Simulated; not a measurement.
Point defects in CsPbCl3

The reference is a 10-atom supercell of CsPbCl$_{3}$ in the cubic perovskite structure (space group Pm-3m, No. 221) at its relaxed geometry.

```
CELL_PARAMETERS angstrom
      5.61875    -5.61875     0.00000
      0.00000     5.61875    -5.61875
      0.00000     5.61875     5.61875
ATOMIC_POSITIONS crystal
  Cs 0.00000 0.00000 0.00000
  Cs 0.00000 0.50000 0.50000
  Pb 0.50000 0.25000 0.75000
  Pb 0.50000 0.75000 0.25000
  Cl 0.00000 0.00000 0.50000
  Cl 0.00000 0.50000 0.00000
  Cl 0.50000 0.50000 0.50000
  Cl 0.50000 0.00000 0.00000
  Cl 0.50000 0.00000 0.50000
  Cl 0.50000 0.50000 0.00000
```

One neutral defect a cell, atoms relaxed at fixed cell.

The values are results of PBEsol (PAW, without spin-orbit coupling), not measurements.

```tsv
change	pressure	largest displacement of a host atom from its site in the perfect cell
perfect supercell	0.0 GPa	–
Pb vacancy	-0.9 GPa	0.60 Å
H interstitial (started 2.39 Å from the nearest host atom)	…	…
Pb on a Cl site (antisite)	0.7 GPa	2.29 Å
Pb on a Cs site (antisite), symmetric start	-0.7 GPa	0.00 Å
Li interstitial (started 2.39 Å from the nearest host atom), symmetric start	1.3 GPa	1.09 Å
```

What belongs in the blanks?


- H interstitial (started 2.39 Å from the nearest host atom), pressure: -0.4 GPa
- H interstitial (started 2.39 Å from the nearest host atom), largest displacement of a host atom from its site in the perfect cell: 0.61 Å

Perfect CsPbCl3 is non-magnetic; other spin states of the defects were not ruled out. The cell is small, so the values are those of an ordered compound at a high defect concentration; dilute-limit values will differ. The mesh was chosen for an insulator and is coarse for the gapless case. Defects with a symmetric start kept the site's symmetry and may sit on a saddle; the others started slightly shaken. Seeded moments were not kept for Pb vacancy and Li interstitial (started 2.39 Å from the nearest host atom). Many cubic perovskites are stable only at high temperature; tilts and polar distortions were not tested in the perfect cell. The shaken defect cells were free to take them, so their displacements and pressures may partly come from the host's own distortion rather than from the defect. This is not the structure that CsPbCl3 has at room temperature and ambient pressure.
